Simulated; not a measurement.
Consider Yb in the fcc (Cu type) structure (space group Fm-3m, No. 225; a = 5.2227 Å). Axes: x, y, z lie along the cube axes.

Method: DFT with PBE, PAW potentials and a 420 eV plane-wave cutoff, no spin-orbit coupling, earlier PAW set.

Before the change:

The shortest interatomic distance comes out as 3.693 Å.

Perturbation: a free-standing slab of 5 layers (5 atoms, 1 a layer) is cut normal to [111], with 15 Å of vacuum and the in-plane cell held at bulk.

**Question.** What does the calculation give for the excess energy per area of both faces, change of the spacing d12 from its bulk value of 3.015 Å and shortest interatomic distance after the change?

**Answer.** The excess energy per area of both faces (slab less bulk energy over the cell's area: twice a surface energy) amounts to 1.2 J/m² (uncertain by up to 0.07 J/m²); the change of the spacing d12 from its bulk value of 3.015 Å amounts to -2.4 %; the shortest interatomic distance shrinks by 0.058 Å (3.693 Å → 3.635 Å).

The state of the 4f shell was not checked for lower solutions. The excess energy carries the mismatch between the slab's and the bulk's meshes. Whether these cells are dynamically stable was not tested. Seeded moments were not kept for the base. The final runs are not spin-polarised.
